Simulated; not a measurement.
The reference is ZrS₂ in the CdI2 type structure (space group P-3m1, No. 164; a = 3.5781 Å, c = 5.5398 Å; layered, stacked along the Cartesian z axis). Axes: x lies along a and z along c of the hexagonal cell.

Perturbation: the cell is compressed by 0.33 % along x with no lateral relaxation, atoms relaxed at fixed cell.

Levels (PAW): PBEsol-D3(BJ) (420 eV, no spin-orbit coupling); r2SCAN (500 eV, spin-orbit coupling left out); HSE06 (420 eV, spin-orbit coupling left out).

At the geometry relaxed with PBEsol-D3(BJ), these levels gave the following band gaps, in shuffled order: (a) 1.06 eV, (b) 0.27 eV, (c) 0.63 eV.

### Question
Match each gap to its level.

### Answer
(a) HSE06; (b) PBEsol-D3(BJ); (c) r2SCAN.

Single points use the geometry relaxed with PBEsol-D3(BJ). The hybrid gap comes from the SCF mesh plus the semilocal run's edge points and a few special points and is an upper bound. The cells carry an imposed strain or load. No phonon test of stability was made. The gap of ZrS2 depends strongly on the level of theory. PBEsol-D3(BJ) also makes the cell smaller than the measured one, which narrows the gap at all three levels.
